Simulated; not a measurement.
Base system: HgI$_{2}$ in the 2H-MoS2 type structure (space group P6_3/mmc, No. 194; a hypothetical phase, not in the database extracts checked).

```yaml
crystal:
  lattice:
    - [4.16616, 0.00000, 0.00000]
    - [-2.08308, 3.60800, 0.00000]
    - [0.00000, 0.00000, 14.18274]
  atoms:
    - { symbol: Hg, position: [0.33333, 0.66667, 0.25000] }
    - { symbol: Hg, position: [0.66667, 0.33333, 0.75000] }
    - { symbol: I, position: [0.33333, 0.66667, 0.61513] }
    - { symbol: I, position: [0.66667, 0.33333, 0.11513] }
    - { symbol: I, position: [0.66667, 0.33333, 0.38487] }
    - { symbol: I, position: [0.33333, 0.66667, 0.88487] }
```

Calculations: PBE-D3(BJ), no SOC, earlier PAW set.

For the base:

```
Item                                         Result
-------------------  ------------------------------
c/a ratio                                     3.404
Lattice parameter a                         4.166 Å
Band gap                                    0.34 eV
Gap character        indirect, K–Γ (38 % along) → M
```

It is then changed as follows: F takes the place of I on all its sites, then cell and atoms are relaxed.

Tabulated Pauling electronegativity and covalent radius: I 2.66, 1.39 Å; F 3.98, 0.57 Å.

**Question.** What happens to the c/a ratio, electron mass, lattice parameter a, band gap and gap character?

**Answer.** The c/a ratio shrinks by 0.728 (3.404 → 2.676); the electron mass comes out as 0.38 mₑ along c, 0.35 mₑ across (at Γ); the lattice parameter a drops by 0.721 Å to 3.445 Å; the band gap goes up by 0.377 eV, from 0.34 eV to 0.71 eV; the gap character becomes indirect, K → Γ (base: indirect, K–Γ (38 % along) → M).

With Hg and I present, leaving out spin-orbit coupling can change the band edges. Masses are band curvatures over ±0.01 Å⁻¹ around the edge. Whether these cells are dynamically stable was not tested. As relaxed here, HgF2 is a hypothetical phase, not in the database extracts checked. HgF2 kept the space group P6_3/mmc and six F neighbours around each Hg on relaxing, though its cell became much flatter along c.
